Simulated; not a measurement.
The parent structure is PbSe in the rock salt structure (space group Fm-3m, No. 225; a = 6.218 Å). Axes: x, y, z lie along the cube axes.

Perturbation: tensor shear ε_xy = +0.86 % (engineering shear γ = 0.0172), atoms relaxed at fixed cell.

Calculations: PBE (PAW, no SOC).

### Question
Give the band edges at the high-symmetry points of the new zone, measured from its valence-band maximum.

### Answer
| point | valence edge (eV) | conduction edge (eV) |
|---|---|---|
| Γ | -1.61 | 4.59 |
| X | -2.87 | 3.89 |
| F₂ | -2.19 | 3.28 |
| Σ₀ | -2.19 | 3.28 |
| Y₀ | -2.24 | 3.45 |
| U₀ | -2.24 | 3.45 |
| R | -0.07 | 0.36 |
| W | -0.71 | 1.92 |
| S | 0.00 | 0.44 |
| T | -2.95 | 3.89 |

The gap is 0.36 eV, indirect, S → R.

With Pb present, leaving out spin-orbit coupling can change the band edges. The cells carry an imposed strain or load. Whether these cells are dynamically stable was not tested. k-point labels follow each cell's own Brillouin zone.
